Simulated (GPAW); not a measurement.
**Short convergence ladders for a (001) slab of CdCl2 (cut from a parent of space group no. 166; 9 atoms in the cell)**

```xyz
9
Lattice="3.8688 0.0000 0.0000 -1.9344 3.3505 0.0000 0.0000 0.0000 29.1403" Properties=species:S:1:pos:R:3 pbc="T T T"
Cd     0.0000     0.0000    20.6943
Cl     1.9344     1.1168    22.1403
Cl     0.0000     0.0000     7.0000
Cd     1.9344     1.1168     8.4461
Cl     0.0000     2.2336     9.8922
Cl     1.9344     1.1168    13.1241
Cd     0.0000     2.2336    14.5702
Cl     0.0000     0.0000    16.0163
Cl     0.0000     2.2336    19.2482
```

Base method: LDA (Perdew-Wang 92), GPAW PAW datasets LDA (gpaw-data 1.0.1) (plane waves; GPAW 25.7.0).

Base settings: mode = pw; ecut = 550 eV; xc = LDA; kpts = 3 3 1; mesh shift (steps) = 0 0 0; occupations.name = fermi-dirac; occupations.width = 0.05 eV; nbands = -15; convergence.forces = 0.001 eV/Å; symmetry.symmorphic = false.

The count of work is k-points × plane waves × bands × iterations; it is no time. 

**The vacuum**

In this ladder: nbands = -6; convergence.bands = -4.

The mesh stays at the base's, so the ladder's end is converged at best in this setting alone.

Only quantities that move along the ladder and can be compared are tabulated; the gap is left out on so coarse a mesh.

```csv
vacuum between outermost atoms (Å),free energy less the last step's (meV/atom),largest difference of a force vector from the last step's (eV/Å),count of work / last
3.0,-9.43,0.051,0.39
4.0,-2.59,0.030,0.41
5.0,-0.43,0.007,0.55
6.0,0.02,0.002,0.58
7.0,0.03,0.002,0.47
8.0,0.03,0.001,0.53
10.0,0.06,0.002,0.56
12.0,0.05,0.001,0.67
14.0,0.08,0.002,0.62
17.0,0.03,0.001,0.77
20.0,0.00,0.001,0.90
30.0,0.00,0.000,1.0
```

Smallest vacuum between outermost atoms (Å) that holds the free energy within 5 meV/atom of the last step, with all finer ones: 4.0, at 0.41 of the last step's count of work; the step before is off by 9.4 meV/atom.

Smallest vacuum between outermost atoms (Å) that holds the forces within 0.02 eV/Å of the last step, with all finer ones: 5.0; the step before is off by 0.030 eV/Å.

**The k-point mesh**

Moved along: nbands, convergence.bands.

Only quantities that move along the ladder and can be compared are tabulated.

| kpts | free energy less the last step's (meV/atom) | largest difference of a force vector from the last step's (eV/Å) | count of work / last |
|---|---|---|---|
| 2 2 1 | 156.96 | 0.035 | 0.067 |
| 3 3 1 | 15.76 | 0.001 | 0.11 |
| 4 4 1 | 2.01 | 0.002 | 0.11 |
| 5 5 1 | 0.34 | 0.002 | 0.13 |
| 6 6 1 | 0.06 | 0.001 | 0.22 |
| 7 7 1 | 0.02 | 0.002 | 0.24 |
| 8 8 1 | 0.00 | 0.004 | 0.28 |
| 10 10 1 | 0.00 | 0.001 | 0.37 |
| 11 11 1 | -0.01 | 0.003 | 0.44 |
| 13 13 1 | 0.00 | 0.002 | 0.72 |
| 16 16 1 | 0.00 | 0.000 | 1.0 |

Coarsest kpts that holds the free energy within 0.5 meV/atom of the last step, with all finer ones: 5 5 1, at 0.13 of the last step's count of work; the step before is off by 2.0 meV/atom.

Coarsest kpts that holds the forces within 0.02 eV/Å of the last step, with all finer ones: 3 3 1, at 0.11 of the last step's count of work; the step before is off by 0.035 eV/Å.

**The plane-wave cutoff**

Moved along: nbands, convergence.bands.

The mesh stays at the base's, so the ladder's end is converged at best in this setting alone.

Only quantities that move along the ladder and can be compared are tabulated; the gap is left out on so coarse a mesh.

| ecut | free energy less the last step's (meV/atom) | largest difference of a force vector from the last step's (eV/Å) | count of work / last |
|---|---|---|---|
| 275 eV | 218.96 | 0.021 | 0.088 |
| 330 eV | 147.96 | 0.009 | 0.14 |
| 385 eV | 78.39 | 0.003 | 0.19 |
| 470 eV | 23.06 | 0.005 | 0.22 |
| 550 eV | 8.42 | 0.003 | 0.38 |
| 660 eV | 3.36 | 0.000 | 0.36 |
| 825 eV | 1.38 | 0.003 | 0.63 |
| 1100 eV | 0.00 | 0.000 | 1.0 |

State of the free energy at the end of the ladder: still drifting one way, by 3.4 meV/atom over the last two steps, so the last step is no safe reference.

Coarsest ecut that holds the forces within 0.01 eV/Å of the last step, with all finer ones: 330 eV, at 0.14 of the last step's count of work; the step before is off by 0.021 eV/Å.

On the base run: the starting cell comes from a database of computed structures (which also holds hypothetical and non-ambient phases and stackings), without a prior relaxation at this level. The slab is cut from that crystal, and its faces are unrelaxed. Its lattice was rescaled by up to half a per cent. Spin polarisation is off, which suits these closed-shell layers: the cut runs between them and breaks no Cd–Cl bonds.
